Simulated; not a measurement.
SnSe (Cmcm, No. 63, 4 atoms in the cell; start mp-2168; a measured phase of this formula has another space group) was calculated with r²SCAN0 (plane waves, PAW).

The input as run:

Input:
```yaml
crystal:
  lattice:
    - [2.1283509799, -6.0120726852, 0.0]
    - [2.1283509799, 6.0120726852, 0.0]
    - [0.0, 0.0, 4.2533579381]
  atoms:
    - { symbol: Sn, position: [0.1291455684, 0.8708544316, 0.25] }
    - { symbol: Sn, position: [0.8708544316, 0.1291455684, 0.75] }
    - { symbol: Se, position: [0.3512011342, 0.6487988658, 0.25] }
    - { symbol: Se, position: [0.6487988658, 0.3512011342, 0.75] }
basis:
  ecutwfc: 520
  ecutrho_ratio: 4
  xc_grid: 3
kpoints:
  mp_grid: { grid: [6, 6, 6] }
hamiltonian:
  xc: r2scan0
  dispersion: none
  pseudopotentials: { paw: { folder: ./paw }, kind: paw }
scf:
  occupations: { method: fermi_dirac, width: 0.01 }
  convergence: { dr2_threshold: 0.0000000004 }
output:
  forces: true
  stress: true
  eigenvalues: true
```

The run printed, among other lines:

```
WARN output.stress: scf.exx.energy_threshold = 1e-6 eV is looser than the 4e-8 eV advised for a stress under a hybrid functional (1e-8 eV for each atom of the …
Crystal: 4 atoms, lattice volume = 108.850 Å³
Basis set: ecut = 520 eV, 2927 PW (Γ), exchange–correlation on 144×144×96 points (27 copies of the dense FFT grid, shifted against one another)
Bands: 36, of which v1, the nominal top of the filled ones, is band 30 counted from 1 (29 counted from 0)
Symmetry: 8 space group operations
Space group: Cmcm (ITA 63), of the structure as read, at distance tolerance 4.8e-5 Å
k-points: 52 of 216
Initial density: superposition of atomic densities (chi_scale 0.1, normalization cell, long waves kept (reshape's long-wave potential 0.02 eV rms))
Functional: x = r2scan, c = r2scan; τ floored in thin density (d = 2e-4 eV/Å³), warm-up for x = 0.75 r2scan + 0.25 exact, c = r2scan; τ floored in thin density (d = 2e-4 eV/Å³)
SCF iter   1: F=—  HF=-23035.491148 eV  |F-HF|=—  |Δ(HF+E_count)|=         —  Δρ=2.90e-2  dr2=8.64e-1  dr2_τ=3.08e-3
SCF iter   2: F=—  HF=-23035.409703 eV  |F-HF|=—  |Δ(HF+E_count)|=   8.14e-2  Δρ=1.31e-2  dr2=1.93e-1  dr2_τ=3.41e-3
  ...
Crystal: 4 atoms, lattice volume = 108.850 Å³
Initial density: handed on by an earlier stage of this run
Functional: x = 0.75 r2scan + 0.25 exact, c = r2scan; τ floored in thin density (d = 2e-4 eV/Å³)
Crystal: 4 atoms, lattice volume = 108.850 Å³
Crystal: 4 atoms, lattice volume = 108.850 Å³
SCF iter   2: F=—  HF=-23033.620461 eV  |F-HF|=—  |Δ(HF+E_count)|=   1.79e-9  Δρ=7.50e-7  dr2=4.29e-10  dr2_τ=1.28e-11
SCF iter   3: F=-23033.620461 eV  HF=-23033.620461 eV  |F-HF|=7.28e-12  |Δ(HF+E_count)|=  6.55e-11  Δρ=1.98e-7  dr2=2.97e-11  dr2_τ=9.94e-13
SCF 4 converged in 3 iterations: F = -23033.620461 eV  dr2 = 2.97e-11
Free energy (F): -23033.620461 eV
Internal energy: -23033.620461 eV  (E = F + TS)
E sigma→0 (E₀):  -23033.620461 eV
Fermi energy:    8.764759 eV
--- Forces (eV/Å), atoms counted from 1 ---
  atom   1  Sn     0.00000000    -0.00024239     0.00000000
  atom   2  Sn     0.00000000     0.00024239     0.00000000
  atom   3  Se     0.00000000    -0.00002129     0.00000000
  atom   4  Se     0.00000000     0.00002129     0.00000000
--- Stress (GPa, compression-positive) ---
        0.004228       0.000000       0.000000
        0.000000      -0.003268       0.000000
        0.000000       0.000000       0.003524
  P = ⅓ Tr σ = 0.0015 GPa (0.015 kbar)
```

The PAW data were made under PBE.

Note: the cell has widely spaced layers and the level no dispersion term, so their spacing and the moduli can rest on weak binding.

The result took very roughly 6 core-minutes.

A start named mp-… is a Materials Project structure, which need not be a measured phase.
